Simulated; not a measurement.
Start from Os in the hcp (Mg type) structure (space group P6_3/mmc, No. 194; a = 2.738 Å, c = 4.316 Å).

The other end (x = 1) is Ru in the hcp (Mg type) structure (space group P6_3/mmc, No. 194): 13.49 Å³/atom, gap zero.

Calculations: r2SCAN (PAW, spin-orbit coupling left out).

Base values:

```
Quantity           Result
---------------  --------
Volume per atom  14.01 Å³
Band gap             zero
```

Perturbation: a fraction x = 0.5 of the Os sites is given to Ru, ordered in a cell of 4 atoms (starting symmetry C2/m) and fully relaxed.

Starting cell:

```
CELL_PARAMETERS angstrom
     -2.72130     0.00000     0.00000
      0.00000    -4.71343     0.00000
      1.36065     2.35671     4.28906
ATOMIC_POSITIONS crystal
  Os 0.37500 0.04167 0.75000
  Ru 0.87500 0.54167 0.75000
  Ru 0.62500 0.95833 0.25000
  Os 0.12500 0.45833 0.25000
```

**Question.** Estimate the effect on the volume per atom.

**Answer.** The volume per atom decreases by 0.257 Å³ (14.01 Å³ → 13.76 Å³).

**Question.** What does the calculation give for the band gap after the change?

**Answer.** The band gap remains zero.

Each cell is one ordered arrangement of few atoms, which overstates ordering effects compared with a random alloy. Whether these cells are dynamically stable was not tested. The final runs are not spin-polarised.
